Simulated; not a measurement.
Candidates (primitive cells; geometry: cell and atoms relaxed with PBEsol):
A. BaSnO3 (Pm-3m), a = b = c = 4.1219 Å, α = β = γ = 90.00°
B. SrF$_{2}$ (Fm-3m), a = 4.071 Å, b = 4.071 Å, c = 4.071 Å, α = 60.00°, β = 60.00°, γ = 60.00°
C. CuCl (F-43m), a = 3.741 Å, b = 3.741 Å, c = 3.741 Å, α = 60.00°, β = 60.00°, γ = 60.00°

**Question.** Order them by Seebeck coefficient, n-type 1e19 cm⁻³ (highest first) at the level r2SCAN, rigid bands.

**Answer.** A (-117 μV/K), C (-150 μV/K), B (-220 μV/K)

Seebeck coefficients are for the stated density at 300 K, with one relaxation time for all states and whether or not that doping can be reached. Spin-orbit coupling is left out.
